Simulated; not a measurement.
# SrTe: energy against strain

SrTe (rock salt, Fm-3m, 36.046 Å³/atom and stress up to 0.01 GPa in the relaxed cell) under an equal strain ε in the (111) plane with the normal axis free, as in a coherent film. PBEsol in a plane-wave DFT program (PAW, default set), 420 eV, 9×9×9 Γ-centred mesh, Fermi-Dirac smearing 0.05 eV; ions are relaxed, or left where forces stay under 0.02 eV/Å, within the symmetry of each cell.

Here s stands for strain and y for E less E0.

```csv
strain (%),E less E0 (meV/atom)
-2.50,?
-1.25,2.06
-0.83,0.90
-0.42,0.23
0.00,0.00
0.42,0.22
0.83,0.87
1.25,1.96
```

**Question.** Fit y against s with a parabola, and predict the withheld value at s = -2.50.

**Answer.** Least squares gives y = -0.001 - 0.0317·s + 1.2872·s². Residuals (row less fit): 0.010, -0.012, -0.009, 0.001, 0.007, 0.011, -0.011; standard error 0.012 (degrees of freedom: 4). The quadratic coefficient over the volume, 1.2872 meV × 10⁴ × 0.1602 / 36.046 Å³, is the biaxial elastic modulus of this plane = 57.2 ± 0.3 GPa (± standard error of the fit, which holds the terms cut off). At the withheld row, y = -0.001 - 0.0317 × (-2.50) + 1.2872 × (-2.50)² = 8.123 meV/atom. The calculation gives 8.42 meV/atom, 0.297 meV/atom above the prediction (3.5 % of the range of y in the table). The row lies outside the fitted rows, so this is an extrapolation. From the scatter of the fitted rows alone, a prediction at this place has a standard error of 0.047 meV/atom, so the miss is 6.3 times that.

A polynomial of degree 3 through the 12 other runs of the series gives 8.42 there, so most of the miss is curvature that the fit leaves out. Spin-orbit coupling is left out, which can shift these values for the heavy elements here. Rows are the converged runs of the series near zero and its far end; series whose fitted rows scatter by over a few per cent of the range, as at a crossing or softening among them, aren't shown in this form, nor equations of state whose B0' disagrees with the runs' pressures. Most that stay on the fit to the last digits aren't either.
